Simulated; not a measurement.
The parent structure is PbF2 in the fluorite structure (space group Fm-3m, No. 225; a = 6.001 Å). Axes: x, y, z lie along the cube axes.

The values are results of PBE (PAW, without spin-orbit coupling), not measurements.

For the base:

```
Quantity     Value
--------  --------
Band gap   4.42 eV
Pressure  0.00 GPa
```

Now apply this change: uniaxial strain ε_zz = −2.00 %, all other strain components held at zero, atoms relaxed at fixed cell.

**Question.** What does the calculation give for the band gap after the change?

**Answer.** The band gap decreases by 0.08 eV, from 4.42 eV to 4.34 eV.

**Question.** How does this affect the energy relative to the base?

**Answer.** The energy rises by 2.3 meV/atom.

**Question.** How does this affect the pressure?

**Answer.** The pressure (mean of the normal stresses, compression positive) goes from zero to 1.40 GPa.

Spin-orbit coupling, missing from the scalar runs, can matter with Pb. No phonon test of stability was made.
